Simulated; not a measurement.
Al2Au: response to strain

Start from Al₂Au (space group Fm-3m, No. 225; a = 6.0611 Å; relaxed with 0.1 eV smearing). Axes: x, y, z lie along the cube axes.

Strains are applied to the cell and any free atomic positions relax; under biaxial strain the out-of-plane vector relaxes too.

Method: PBE (plane waves to 420 eV, PAW, spin-orbit coupling left out).

Notes on the quantities. energy relative to the base: free energy F.

```json
[
 {"biaxial strain, plane normal [001], relaxed out of plane (%)": "0", "energy relative to the base (meV/atom)": "0.0"},
 {"biaxial strain, plane normal [001], relaxed out of plane (%)": "0.5", "energy relative to the base (meV/atom)": "0.3"},
 {"biaxial strain, plane normal [001], relaxed out of plane (%)": "1", "energy relative to the base (meV/atom)": "1.4"},
 {"biaxial strain, plane normal [001], relaxed out of plane (%)": "1.5", "energy relative to the base (meV/atom)": "?"},
 {"biaxial strain, plane normal [001], relaxed out of plane (%)": "2", "energy relative to the base (meV/atom)": "5.5"},
 {"biaxial strain, plane normal [001], relaxed out of plane (%)": "2.5", "energy relative to the base (meV/atom)": "8.6"},
 {"biaxial strain, plane normal [001], relaxed out of plane (%)": "3", "energy relative to the base (meV/atom)": "12.4"}
]
```

Q: Fit ΔE = Aε² + Bε³ (ε in %) to the rows shown and predict the withheld row.

A: Least squares on the printed values gives A = 1.37 and B = 0.0017 meV/atom (largest residual 0.0 meV/atom); this predicts 3.1 meV/atom, and the run gives 3.1 meV/atom, in agreement.

Whether these cells are dynamically stable was not tested.

The program is an electronic-structure code.
